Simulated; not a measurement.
The reference is KTaO$_{3}$ in the cubic perovskite structure (space group Pm-3m, No. 221; a = 3.985 Å). Axes: x, y, z lie along the cube axes.

All numbers come from PBEsol, PAW, 420 eV (no spin-orbit coupling).

Perturbation: uniaxial strain ε_zz = −3.67 %, all other strain components held at zero; the atoms relax in the strained cell.

Q: How does this affect the energy relative to the base and stress?

A: The energy rises by 28 meV/atom; the stress (xx, yy, zz, yz, xz, xy; compression positive) comes out as (3.12, 3.12, 20.29, 0.00, 0.00, 0.00) GPa.

Stability against distortions was not tested.
